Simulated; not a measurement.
A thermal frame of SiC (zinc blende; 3C polytype), cell Si32C32, with the crystal as the starting point [in the run: it stayed crystalline]. These are r2SCAN (plane waves, PAW) values and carry that method's errors.

```yaml
plane_wave_cutoff: 500 eV
k-points: Γ only
spin: not polarised; no spin-orbit coupling
```

A check of the k-sampling: on the last frame of the same run a denser mesh moved the r2SCAN forces by 0.029 eV/Å rms, the static pressure by -0.18 GPa and the free energy by -61 meV/atom.

```xyz
64
Lattice="8.7309 0.0000 0.0000 0.0000 8.7309 0.0000 0.0000 0.0000 8.7309" Properties=species:S:1:pos:R:3:forces:R:3 pbc="T T T"
C     1.1205    1.0112    3.3244   0.223  -0.567   0.133
C     1.1085    3.2410    1.1261  -0.051  -1.499  -0.103
C     3.2676    1.0550    1.1765   0.292  -0.841  -1.766
C     3.2736    3.2028    3.3112   1.077  -0.568  -0.451
Si    0.0230   -0.1203    0.0721  -0.287   0.539   0.060
Si    0.0453    2.0999    2.2441  -0.591  -0.294   0.371
Si    2.1810   -0.0485    2.1724  -0.114  -1.152   1.377
Si    2.1758    2.1109    0.0507   0.824   0.517  -0.250
C     1.1123    1.0238    7.7452   0.094  -0.967  -0.677
C     1.1595    3.0898    5.5371   0.697   0.725   0.150
C     3.3111    0.9429    5.4610   0.075   0.511   0.979
C     3.3102    3.2112    7.6408  -0.204  -0.310   1.112
Si    0.0579   -0.1538    4.4959  -0.438   1.772  -1.332
Si    0.0328    2.0404    6.6047  -0.042   0.610   0.208
Si    2.2220   -0.1040    6.6064  -0.813   0.475  -0.163
Si    2.2880    2.0437    4.3807  -1.606   0.564   0.504
C     1.1380    5.3095    3.3694  -0.852  -0.397  -1.512
C     1.1085    7.5059    1.1585  -0.338   0.119  -0.212
C     3.3062    5.3783    1.1638   0.361  -0.568  -1.062
C     3.2717    7.5565    3.2829   0.012  -0.306  -0.141
Si    0.0439    4.2128   -0.0023  -1.396   1.003   0.027
Si    0.0069    6.3699    2.2273   0.442   1.151   0.849
Si    2.2202    4.2446    2.1659   0.095   1.127   1.667
Si    2.1671    6.4186    0.0527   0.740   0.927   0.319
C     1.0769    5.3775    7.6936   0.621  -0.229  -0.437
C     1.1025    7.5101    5.5216   0.980   0.105   0.292
C     3.2643    5.3699    5.4507   0.458   0.284   0.593
C     3.2641    7.5983    7.7049   0.450  -1.143   0.347
Si    0.1184    4.2012    4.4967  -1.379   0.361  -0.602
Si   -0.0199    6.4680    6.5912   0.635   0.111   0.539
Si    2.2413    4.3403    6.6002  -1.107  -1.545  -0.356
Si    2.1589    6.4169    4.3654   0.981   1.168   0.417
C     5.4418    0.9871    3.3406   0.440  -0.004   0.164
C     5.5161    3.1987    1.1228  -0.480  -0.543   1.292
C     7.6643    0.9884    1.1899   0.104   0.224  -0.454
C     7.6947    3.1297    3.3972  -0.315   0.752  -0.357
Si    4.4366   -0.0518    0.0313  -0.866  -0.203   0.302
Si    4.3588    2.0478    2.2216   1.024   1.681   0.599
Si    6.5698   -0.1057    2.2951   0.591   0.567  -0.633
Si    6.5524    2.0871    0.0711   1.257   0.062  -0.265
C     5.5288    1.0204    7.7058  -1.377   0.036  -0.826
C     5.4734    3.2260    5.5292  -0.213  -0.399  -0.353
C     7.6610    0.9624    5.5751   0.510   0.498  -1.680
C     7.6302    3.1516    7.6097   0.718   0.203   1.612
Si    4.3626   -0.1338    4.3829   0.504  -0.200   0.635
Si    4.3628    2.0924    6.5767   0.758  -0.064   0.138
Si    6.5704   -0.0635    6.5541  -0.510  -0.513   1.784
Si    6.5427    2.0693    4.4905   0.585   0.219  -0.825
C     5.4991    5.4308    3.3567  -0.118  -0.921  -0.833
C     5.5241    7.5853    1.1020  -0.289  -0.304   0.790
C     7.6500    5.3470    1.1179   0.327  -0.315  -0.036
C     7.6956    7.5714    3.3971  -0.428  -0.891  -1.294
Si    4.4356    4.2451    0.0389  -0.539   1.015   0.139
Si    4.4244    6.4925    2.1988  -0.569  -0.181   0.270
Si    6.6201    4.2681    2.2935  -0.550  -0.055  -0.463
Si    6.6019    6.4847    0.0123  -0.315   0.113   0.320
C     5.4779    5.4160    7.6992  -0.279  -0.606  -0.266
C     5.4867    7.5552    5.5778  -0.904  -0.376  -1.629
C     7.7088    5.3612    5.5424  -0.660  -0.141  -0.932
C     7.6532    7.6149    7.6465   0.381  -1.080   0.668
Si    4.3918    4.2795    4.3876   0.035   0.283   0.240
Si    4.3066    6.4498    6.5989   1.357   0.638   0.077
Si    6.5898    4.3301    6.6209  -0.510  -0.528  -0.567
Si    6.5708    6.5013    4.4092   0.492  -0.651   1.504
```

### Question
At which temperature was this frame sampled?
A. 840 K
B. 290 K
C. 170 K
D. 490 K

### Answer
B, 290 K. The rms force component is 0.74 eV/Å.
